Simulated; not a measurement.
```
CELL_PARAMETERS angstrom
     13.50000     0.00000     0.00000
      0.00000    13.50000     0.00000
      0.00000     0.00000     3.88183
ATOMIC_POSITIONS crystal
  Mg 0.42501 0.42501 0.00000
  O  0.41947 0.41947 0.50000
  O  0.41947 0.58053 0.00000
  Mg 0.42501 0.57499 0.50000
  O  0.58053 0.41947 0.00000
  Mg 0.57499 0.42501 0.50000
  Mg 0.57499 0.57499 0.00000
  O  0.58053 0.58053 0.50000
```

Levels: PBE (plane waves to 420 eV, PAW); r2SCAN (plane waves to 500 eV, PAW); the program with HSE06. Unmarked values and the geometry are of the first. Mesh 1×1×8. No spin polarisation. One-dimensional cell, images about 11 Å apart. A model structure. Only distortions within the start's symmetry and period were free. HSE06 ran on a 1×1×5 mesh and at PBE's edge points. Buckling under compression is shut out by symmetry and the short period.

Question: Say what this body is, and give its properties.

Answer: Bare MgO wire along [100], square section, 8 atoms a period. An idealised model, cut from the bulk lattice.
```
Property                                                                 Result
---------------------------------------------------------  --------------------
largest distance between nuclei across the axis                          3.07 Å
energy over the bulk MgO                                          +552 meV/atom
PBE gap                                                    3.22 eV, direct at Γ
electron mass along the axis (PBE)                                      0.59 mₑ
hole mass along the axis (PBE)                                           1.6 mₑ
valence and conduction edges under the vacuum level (PBE)      5.17 and 1.95 eV
r2SCAN gap at this geometry                                             3.88 eV
HSE06 gap at this geometry                                              4.56 eV
axial stiffness dF/dε                                                    109 nN
```
